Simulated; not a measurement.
For AlB2-type AlB2, PBEsol-D3(BJ) (PAW) gives:

- equilibrium lattice constant a: 2.976 Å
- c axis length: 3.226 Å
- cohesive energy: 6.05 eV/atom

What does Hartree–Fock (plane waves, PAW) give for the same quantities?


- lattice constant a: 3.016 Å (increases by 1.3 %)
- lattice parameter c: 3.318 Å (increases by 2.9 %)
- cohesive energy: 3.32 eV/atom (shrinks by 2.73 eV/atom)

For comparison: lattice constant a 3.006 Å (measured, 300 K, not corrected to a static lattice, Al-deficient sample, Al0.89B2; as tabulated in Loa et al. (2002), arXiv:cond-mat/0206051); lattice parameter c 3.255 Å (measured, 300 K, no zero-point or thermal correction, Al-deficient sample, Al0.89B2; as tabulated in Loa et al. (2002), arXiv:cond-mat/0206051).

Changes are worked out from the printed values.

Unless a cell is named, each level is at its own relaxed cell (PBEsol-D3(BJ) 8.25, Hartree–Fock 8.71 Å³/atom).

The program's density-functional and Hartree–Fock values are scalar-relativistic unless marked +SOC, with PAW data made under PBE.
